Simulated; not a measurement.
Functionals compared on Cl on the 1x1 (111) surface of ScAl3 (cut with top plane 3 Al + Sc), one in a 1x1 cell, started at the site 'bridge Al-Al (span 2.9 Å)', in the program (plane waves, PAW). The structure was relaxed with PBE; the other rows are single points on it, each with its references at the same level. Cutoff 420 eV (500 eV for r2SCAN).

Host crystal: ScAl3, a metal or without a clear band gap (PBE).

Slab: 17 atoms, 7.4 Å thick at the start under the adsorbate (thin: gaps and levels are the slab's own); k 6x6x1, smearing 0.1 eV, dipole-corrected; 8 atoms held, the rest relaxed; symmetry of the start imposed; no spin, no spin-orbit, no U, no dispersion correction. At the end Cl sits in a threefold hollow, 2.55 Å from one Sc and 2.61 Å from two Al. In PBE it is, or lies within 0.03 eV of, the lowest of the starts that converged. These notes are the PBE run's. Adsorption energies are against ½ Cl2(g). A negative adsorption energy means that the adsorbate is more stable on the surface than in its reference.

```
functional  adsorption energy (eV)  work function of the top face (eV)  change of the work function (eV)   rough cost of the single point
----------  ----------------------  ----------------------------------  --------------------------------  -------------------------------
PBE                          -2.35                                4.45                              0.20                                –
RPBE                           [?]                                 [?]                               [?]  around 110 core-seconds (rough)
r2SCAN                       -2.58                                4.48                              0.15      very roughly 3 core-minutes
```

### Question
Fill in the missing entries.

### Answer

- RPBE, adsorption energy (eV): -2.15
- RPBE, work function of the top face (eV): 4.35
- RPBE, change of the work function (eV): 0.19

The program is a quantum-chemistry and plane-wave code.
